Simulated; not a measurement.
Structure of molten silicon carbide (Si24C40) (periodic cell): The frame is taken from the liquid, at a set temperature of 3500 K (mean kinetic temperature of the stretch 3430 K), run with the CHGNet potential and a short-range wall. The volume is set by the preparation, not predicted. It is a model cell: composition and starting density were chosen by hand, and all elements were melted together. Levels lie close to the Fermi energy in this frame, and no moments were tried. The stretch lasted under a few ps.

```xyz
64
Lattice="8.9635 0.0000 0.0000 0.0000 8.9635 0.0000 0.0000 0.0000 8.9635" Properties=species:S:1:pos:R:3 pbc="T T T"
Si     3.9950     7.6692     3.9526
Si     0.5357     0.8406     1.2837
Si     5.6427     3.5444     8.2570
Si     0.2090     1.7290     3.7361
Si     4.5999     4.3555     1.3141
Si     8.8177     4.4574     5.0547
Si     8.1454     2.9677     2.0328
Si     3.1071     8.8493     6.5538
Si     6.5701     5.4304     3.5092
Si     1.5336     2.0629     7.7682
Si     2.3171     5.9640     1.6738
Si     6.5486     2.3660     6.4737
Si     1.4144     7.3530     7.6547
Si     8.0274     1.9116     8.5041
Si     0.3314     6.4643     6.1190
Si     5.3466     7.9847     7.0660
Si     3.3174     0.3645     8.8991
Si     0.9197     4.0725     0.8804
Si     0.6067     4.5360     7.6085
Si     2.8348     4.1130     8.7546
Si     2.2508     5.2000     3.7031
Si     3.9154     4.4429     4.7789
Si     2.4126     1.8997     5.1412
Si     8.9395     7.6635     4.1476
C      3.9221     6.8348     7.9624
C      5.2968     7.0871     4.7818
C      3.8943     2.4229     1.5961
C      4.8047     3.4921     6.6424
C      7.7114     7.6791     2.8200
C      6.0465     6.1263     0.1104
C      7.3177     1.4203     3.6522
C      6.6922     1.8565     4.5825
C      6.2416     1.8311     8.2686
C      6.0389     2.9955     3.8192
C      8.6317     7.7605     6.9182
C      1.2414     0.0798     4.1751
C      3.3253     1.4542     3.6966
C      1.4865     3.6288     5.3161
C      7.7788     5.5308     7.8953
C      7.3809     4.0645     6.2432
C      6.6292     0.2158     0.8614
C      3.5120     2.6727     2.8697
C      3.4568     3.4130     6.8153
C      6.6149     8.2668     5.0512
C      6.9690     8.9059     2.9718
C      7.9105     7.8294     5.7621
C      8.1020     8.8080     0.4713
C      4.7598     3.1048     3.7840
C      5.8786     0.4511     8.4543
C      6.0809     5.4045     1.4605
C      4.6058     8.6420     2.4051
C      3.4217     5.8540     8.5790
C      1.1299     6.3708     4.5192
C      5.9514     0.1409     1.9800
C      8.2575     7.5763     1.0923
C      7.9638     4.3322     3.5226
C      1.6100     0.1992     2.9329
C      6.7422     5.0326     7.0543
C      2.3412     1.7022     0.5661
C      2.9656     0.4695     2.6713
C      1.9019     8.2257     1.5617
C      7.7210     6.4617     0.1290
C      5.1559     5.7565     4.5822
C      6.1050     0.7511     5.3248
```

These are PBE, scalar-relativistic without spin-orbit coupling (plane waves to 420 eV, PAW) values and carry that method's errors. Sampling: one k-point at (1/4, 1/4, 1/4); Fermi-Dirac width 0.1 eV; no spin polarisation. One k-point is coarse where levels lie close to the Fermi energy, as here: forces can move by some tenths of an eV/Å on a denser mesh.

Problem. What static pressure (without the ions' kinetic part) does the frame have on this sampling and cutoff?

Solution. 7.53 GPa

Problem. List the forces that the calculation returns.

Solution. 
```
atom     Fx     Fy      Fz
----  -----  -----  ------
Si1   -4.10   2.42   -3.90
Si2    2.06   0.55   -0.56
Si3   -1.09   3.19    2.07
Si4    0.69   0.20    0.24
Si5   -0.88  -1.67   -0.98
Si6    0.72  -1.11    0.89
Si7   -0.18   1.00    0.94
Si8   -0.92   0.40   -0.09
Si9    0.71   0.71   -3.80
Si10  -0.27  -0.06   -0.43
Si11  -0.31   1.84   -2.66
Si12  -0.63  -0.77   -2.49
Si13   1.67   2.09    2.68
Si14   3.00  -0.24    0.60
Si15   1.24  -7.06   -2.99
Si16  -1.70   0.13    1.08
Si17   1.62  -2.72    0.44
Si18  -0.55   1.23    1.44
Si19  -1.53   0.54   -0.60
Si20   1.47   0.15   -2.05
Si21  -2.32  -0.02    1.49
Si22   2.55  -0.90    2.41
Si23  -2.10   0.13    3.38
Si24   0.85   1.00   -1.10
C25    2.10   2.32   -0.88
C26    4.77   2.58    4.31
C27   -1.26   2.34   -2.92
C28   -1.87  -1.10   -0.86
C29    0.80  -0.21   -2.26
C30    3.64  -0.65    5.72
C31    9.16  -7.41  -12.71
C32   -8.64   3.03    7.63
C33    0.04  -0.41   -1.32
C34    2.95  -0.91    1.39
C35   -1.48   5.15    3.20
C36   -4.41   0.33    5.59
C37   -0.17   2.36   -3.06
C38   -0.04  -1.83   -1.51
C39    2.36   2.91    2.81
C40    0.23  -1.28   -0.16
C41   -0.31  -0.42   -6.04
C42    3.07  -2.86    2.88
C43    0.87  -0.06    0.22
C44   -1.24   1.28    1.53
C45    1.07   0.42    3.02
C46   -1.57   0.38   -2.40
C47   -2.18   3.78    1.20
C48   -4.88   1.55   -1.55
C49   -1.19  -0.97    1.95
C50   -0.80   1.78   -1.02
C51   -1.37   0.78    0.12
C52   -1.64  -0.56    0.64
C53    0.08  -1.08   -0.35
C54   -2.55  -1.10    2.66
C55   -1.64  -5.00    0.36
C56   -0.42  -1.29   -1.98
C57    2.82  -2.71   -7.61
C58    1.45  -1.41    2.09
C59   -0.37   2.34    1.10
C60    4.38   0.26    1.95
C61   -0.92  -1.37   -0.17
C62   -2.80  -0.85   -1.76
C63    1.92  -0.96    0.00
C64    0.03  -0.18    2.20
```
(forces in eV/Å)
